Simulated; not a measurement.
Band gap of zinc-blende RbCl (model structure) at several levels of theory

No measured value is used here.

```csv
level (code),value (eV),cell (Å³/atom)
LDA,4.33,44.99
PBE,4.45,51.03
PBEsol,4.59,48.32
HSE06,5.70,50.48
```

Computed values are for a static lattice. Levels without +SOC have no spin–orbit coupling; where heavier elements are present it shifts gaps, mostly down, and can invert bands.  LDA, PBE, PBEsol, HSE06: the gap is read on the k mesh or supercell of the run alone and can be too large. Each level is taken at its own relaxed cell. K meshes differ between the levels. The program's density-functional and Hartree–Fock values are scalar-relativistic unless marked +SOC, with PAW data made under PBE.

A model structure was made by putting elements into a prototype or built by hand; it is no filed structure, need not be a known phase, and can be a saddle point held by its symmetry.

The program is a quantum-chemistry and plane-wave code.
